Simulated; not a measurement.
The starting structures come from a database of crystals and need not be the phases stable at ambient conditions.

**Evanescent states of In₆TeO₁₂ (R-3, not sure to be the ambient phase, 19 atoms a cell, 12.3 Å³ an atom) along the normal of (101)**

Method: r2SCAN (plane waves, PAW).

The gap is the functional's own. No spin-orbit coupling.

Energies count from the valence-band top; κ is the least over a 6×6 mesh across the current.

| E (eV) | κ (1/Å) | where |
|---|---|---|
| 0.05 | 0.120 | Γ |
| 0.15 | 0.161 | Γ |
| 0.25 | 0.176 | Γ |
| 0.35 | 0.184 | Γ |
| 0.45 | ? | Γ |
| 0.55 | ? | Γ |
| 0.65 | ? | Γ |
| 0.75 | ? | Γ |
| 0.85 | ? | Γ |
| 0.95 | ? | Γ |
| 1.05 | ? | Γ |
| 1.15 | ? | Γ |
| 1.25 | ? | Γ |
| 1.35 | ? | Γ |
| 1.45 | ? | Γ |
| 1.55 | 0.128 | Γ |
| 1.65 | 0.110 | Γ |
| 1.75 | 0.087 | Γ |
| 1.85 | 0.050 | Γ |

Task: Fill in the missing entries.

Result: 
- 0.45, κ (1/Å): 0.188
- 0.55, κ (1/Å): 0.190
- 0.65, κ (1/Å): 0.191
- 0.75, κ (1/Å): 0.190
- 0.85, κ (1/Å): 0.187
- 0.95, κ (1/Å): 0.183
- 1.05, κ (1/Å): 0.178
- 1.15, κ (1/Å): 0.172
- 1.25, κ (1/Å): 0.164
- 1.35, κ (1/Å): 0.154
- 1.45, κ (1/Å): 0.143
